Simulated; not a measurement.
Consider KNbO3 (space group P4mm, No. 99; a = 3.975 Å, c = 4.108 Å). Axes: x, y, z lie along a, b, c of the conventional cell.

Method: r2SCAN (PAW; 500 eV plane waves; no spin-orbit coupling).

Perturbation: the cell is stretched by 0.73 % along y with no lateral relaxation, atoms relaxed at fixed cell.

Predict the stress tensor and what it implies for the stiffness.

Stress of the strained cell less that of the base (GPa, compression positive):
```
  -0.64    0.00    0.00
   0.00   -2.68    0.00
   0.00    0.00   -0.54
```

Then −Δσ_ii/ε with ε = 0.0073 gives relaxed-ion elastic constants: C22 ≈ 367 GPa, C12 ≈ 88 GPa and C23 ≈ 74 GPa.

Whether these cells are dynamically stable was not tested. This is not the structure that KNbO3 has at room temperature and ambient pressure.
